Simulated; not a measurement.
Cost and result by functional for the surface energy of the (221) surface of diamond in its 1x1 cell, relaxed from an ideal cut (the real face may reconstruct), outermost plane spacing 0.30 Å in the ideal cut (in the relaxation 4 C–C bonds broke), in the program (plane waves, PAW). Single points on the PBE structure, on one kind of machine; costs are rough ratios of the slab run's core time (references not counted) to the cheapest single point. r2SCAN's cost holds its higher cutoff (500 against 420 eV). Differences are taken against r2SCAN for comparison alone: no measured value is at hand, so the table doesn't rank accuracy.

Slab: 40 atoms, 11.6 Å thick at the start; k 10x4x1, smearing 0.025 eV, dipole-corrected; all atoms relaxed; symmetry of the start imposed; no spin (no spin-polarised run to compare, though such a face may carry moments), no spin-orbit, no U. The slab shows no gap on its mesh. These notes are the PBE run's.

| functional | relative cost | surface energy (J/m²) | less r2SCAN (J/m²) |
|---|---|---|---|
| PBEsol | 1 | 5.26 | 0.13 |
| LDA | 1 | 5.59 | 0.46 |
| RPBE | 1 | 4.27 | -0.86 |
| r2SCAN | 2 | 5.13 | 0.00 |
| PBE (the relaxed run's value) | – | 4.66 | -0.48 |

The values span 1.32 J/m², while the single points' costs differ by a factor of roughly 2. Differences are of unrounded values.

The program is an electronic-structure code.
